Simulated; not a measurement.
Density of states of SrBr₂ (P6_3/mmc, 6 atoms in the cell).

```xyz
6
Lattice="3.8451 0.0000 0.0000 -1.9226 3.3300 0.0000 0.0000 0.0000 14.9560" Properties=species:S:1:pos:R:3 pbc="T T T"
Sr     0.0000     2.2200     3.7390
Sr     1.9226     1.1100    11.2170
Br     0.0000     2.2200     9.3849
Br     1.9226     1.1100     1.9069
Br     1.9226     1.1100     5.5711
Br     0.0000     2.2200    13.0491
```

Method of the run: PBE (plane waves, PAW).

SCF settings: kpoints.mp_grid.grid = 7 7 2; hamiltonian.xc = pbe; hamiltonian.pseudopotentials = {kind: paw} (the program's default PAW files); scf.occupations.method = methfessel_paxton; scf.occupations.width = 0.1 eV. Keys of the DOS step: output.dos.nscf_kmesh.grid = 11 11 3; output.dos.method = {smearing: {sigma: 0.02}} eV.

The starting cell was generated: these elements placed on a structure prototype, without a prior relaxation; it need not be a known phase or ordering of this composition.

Total DOS (both spins), as means of the tabulated values in each energy bin; the zero is the program's Fermi level or highest filled level, and the curve is cut to this window:

```
E (eV) | states/eV/cell
    -7.80 |  0.00
    -7.40 |  0.00
    -7.00 |  0.00
    -6.60 |  0.00
    -6.20 |  0.00
    -5.80 |  0.00
    -5.40 |  0.00
    -5.00 |  0.00
    -4.60 | # 0.26
    -4.20 | ############ 5.49
    -3.80 | ######################## 10.8
    -3.40 | ###################### 9.69
    -3.00 | ################## 8.14
    -2.60 | ############################## 13.3
    -2.20 | ############################ 12.3
    -1.80 |  0.00
    -1.40 |  0.00
    -1.00 |  0.00
    -0.60 |  0.00
    -0.20 |  0.00
     0.20 |  0.00
     0.60 |  0.00
     1.00 |  0.00
     1.40 |  0.00
     1.80 |  0.00
     2.20 | ######## 3.71
     2.60 | ############ 5.41
     3.00 | ## 0.87
     3.40 |  0.01
     3.80 |  0.12
     4.20 | ##### 2.00
     4.60 | ######### 4.14
     5.00 | ############# 5.61
```

The gap on the SCF mesh is 4.11 eV.

Keys are those of the program.
